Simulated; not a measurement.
Start from GaN in the zinc blende structure (space group F-43m, No. 216; a = 4.549 Å). Axes: x, y, z lie along the cube axes.

The values are results of PBE (PAW, no spin-orbit coupling), not measurements.

Strains are applied to the cell and any free atomic positions relax.

One change was made to it. Results:

```tsv
quantity	base	after
valence-band top at Γ (three highest levels, from the VBM)	0.00, 0.00, 0.00 eV	0.00, -0.06, -0.11 eV
band gap	1.54 eV	1.48 eV
energy relative to the base (free energy F)	0 meV/atom	+1.6 meV/atom
```

Which of these changes matches the shifts?
A. tensor shear ε_xy = +1.43 %
B. tensor shear ε_xy = +0.86 %
C. tensor shear ε_xy = +2.00 %
D. tensor shear ε_xy = +1.71 %
E. tensor shear ε_xy = +0.29 %

B, tensor shear ε_xy = +0.86 %. For comparison, the band gap in the other runs: tensor shear ε_xy = +2.00 % gives 1.38 eV; tensor shear ε_xy = +1.43 % gives 1.44 eV; tensor shear ε_xy = +1.71 % gives 1.41 eV; tensor shear ε_xy = +0.29 % gives 1.52 eV.

Stability against distortions was not tested. This is not the structure that GaN has at room temperature and ambient pressure.
